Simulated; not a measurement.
**MoTe2: alloy series**

The parent structure is MoTe2 in the 2H-MoS2 type structure (space group P6_3/mmc, No. 194; a = 3.497 Å, c = 13.696 Å; layered, stacked along the Cartesian z axis).

The other end (x = 1) is MoS2 (space group P6_3/mmc, No. 194; layered, stacked along the Cartesian z axis): 17.31 Å³/atom, gap 0.78 eV.

S replaces a fraction x of Te; each row is one arrangement (x, atoms in the cell, starting space group or random), fully relaxed.

The values are results of Kohn–Sham DFT with the PBE-D3(BJ) functional, run with PAW and 420 eV plane waves, no spin-orbit coupling, not measurements.

For the base:

The band gap is 0.60 eV.

Q: The aim is a band gap between 0.34 eV and 0.40 eV. Which of these changes reaches it?
A. x(S) = 0.75, 12 atoms, P-3m1
B. x(S) = 0.125, 12 atoms, P3m1
C. x(S) = 0.5, 12 atoms, Pm

A: C, x(S) = 0.5, 12 atoms, Pm. It gives 0.37 eV; x(S) = 0.125, 12 atoms, P3m1 gives zero; x(S) = 0.75, 12 atoms, P-3m1 gives 0.15 eV. Changes not listed may reach it too

These are small ordered cells, not random alloys; other orderings at the same x differ. With Te present, leaving out spin-orbit coupling can change the band edges. No phonon test of stability was made. All final runs are without spin polarisation. The program warned that a D3 coordination switch lies within reach, so dispersion energies are less smooth here. A zero or small gap of Mo4Te7S and Mo2TeS3 can be the functional's error rather than a property of the material.
